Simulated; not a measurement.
```yaml
crystal:
  lattice:
    - [5.49537, 0.00000, 0.00000]
    - [-2.74769, 4.75913, 0.00000]
    - [0.00000, 0.00000, 35.09300]
  atoms:
    - { symbol: Hf, position: [0.33331, 0.33305, 0.26235] }
    - { symbol: Hf, position: [0.66695, 0.00025, 0.26235] }
    - { symbol: Hf, position: [0.99975, 0.66669, 0.26235] }
    - { symbol: N, position: [0.33339, 0.00004, 0.29958] }
    - { symbol: N, position: [0.66666, 0.66661, 0.29958] }
    - { symbol: N, position: [0.99996, 0.33334, 0.29958] }
    - { symbol: Hf, position: [0.00000, 0.00000, 0.33525] }
    - { symbol: Hf, position: [0.33333, 0.66667, 0.33528] }
    - { symbol: Hf, position: [0.66667, 0.33333, 0.33523] }
    - { symbol: N, position: [0.33344, 0.33402, 0.37368] }
    - { symbol: N, position: [0.66598, 0.99943, 0.37368] }
    - { symbol: N, position: [0.00057, 0.66656, 0.37368] }
    - { symbol: Hf, position: [0.33301, 0.00101, 0.41232] }
    - { symbol: Hf, position: [0.66800, 0.66699, 0.41232] }
    - { symbol: Hf, position: [0.99899, 0.33200, 0.41232] }
    - { symbol: N, position: [0.00000, 0.00000, 0.44858] }
    - { symbol: N, position: [0.33333, 0.66667, 0.44661] }
    - { symbol: N, position: [0.66667, 0.33333, 0.44868] }
    - { symbol: Hf, position: [0.33256, 0.34027, 0.48582] }
    - { symbol: Hf, position: [0.65973, 0.99229, 0.48582] }
    - { symbol: Hf, position: [0.00771, 0.66744, 0.48582] }
    - { symbol: Rh, position: [0.33622, 0.14502, 0.54967] }
    - { symbol: Rh, position: [0.33333, 0.66667, 0.54797] }
    - { symbol: Rh, position: [0.85498, 0.19120, 0.54967] }
    - { symbol: Rh, position: [0.80880, 0.66378, 0.54967] }
    - { symbol: Rh, position: [0.15759, 0.82408, 0.61264] }
    - { symbol: Rh, position: [0.17592, 0.33351, 0.61264] }
    - { symbol: Rh, position: [0.66649, 0.84241, 0.61264] }
    - { symbol: Rh, position: [0.66667, 0.33333, 0.61259] }
    - { symbol: Rh, position: [0.00000, 0.00000, 0.67345] }
    - { symbol: Rh, position: [0.00000, 0.50000, 0.67342] }
    - { symbol: Rh, position: [0.50000, 0.00000, 0.67342] }
    - { symbol: Rh, position: [0.50000, 0.50000, 0.67342] }
    - { symbol: Rh, position: [0.33333, 0.16667, 0.73401] }
    - { symbol: Rh, position: [0.33333, 0.66667, 0.73412] }
    - { symbol: Rh, position: [0.83333, 0.16667, 0.73401] }
    - { symbol: Rh, position: [0.83333, 0.66667, 0.73401] }
```

The numbers are results of PBE+D3(BJ) (plane waves to 420 eV, PAW), not measurements. No spin–orbit coupling. Its k-point mesh 7×7×1, Fermi–Dirac width 0.05 eV. A dipole correction is on.

Question: Name the layers and their stacking, and give its binding.

Answer: Rh-slab (2×2) on HfN(111), Hf-ended-slab (√3×√3), started at antiparallel, shifted by (2/3,1/3) (layers strained to one cell); the local minimum reached from a spacing of 2.7 Å, and another start can end elsewhere.
The step of the vacuum level across the stack (top less bottom) is +0.59 eV, the in-plane strain of Rh-slab against the same thin slab relaxed alone is +3.4 % and the interaction energy of the frozen layers comes out as -420.2 meV/Å². The interaction energy without the D3 term at this geometry comes out as -333.7 meV/Å² and the work functions of the lower and upper faces is 4.49 and 5.08 eV.
